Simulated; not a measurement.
The parent structure is C in the diamond structure (space group Fd-3m, No. 227; a = 3.5538 Å). Axes: x, y, z lie along the cube axes.

Modification: strain tensor (xx, yy, zz, yz, xz, xy) = (+0.02, −0.91, +0.74, +1.57, −0.30, −0.09) %; the atoms relax in the strained cell.

Levels (PAW): PBEsol (420 eV, scalar-relativistic without spin-orbit coupling); r2SCAN (500 eV, without spin-orbit coupling); HSE06 (420 eV, without spin-orbit coupling).

One geometry, relaxed with PBEsol, under each level:

| level | band gap | lowest conduction level above the VBM at special points | pressure |
|---|---|---|---|
| PBEsol | 3.68 eV | V 3.88 eV; U 4.17 eV; T 4.64 eV; Γ 4.96 eV | 1.19 GPa |
| r2SCAN | 4.01 eV | V 4.27 eV; U 4.57 eV; T 5.06 eV; Γ 5.29 eV | 3.72 GPa |
| HSE06 | 4.95 eV | V 5.17 eV; U 5.47 eV; T 5.96 eV; Γ 6.37 eV | – |

Single points use the geometry relaxed with PBEsol. Their cutoffs differ, which shifts pressures a little. The hybrid gap comes from the SCF mesh plus the semilocal run's edge points and a few special points and is an upper bound. No phonon test of stability was made. Labels are those of the standard path for the cell's own space group.
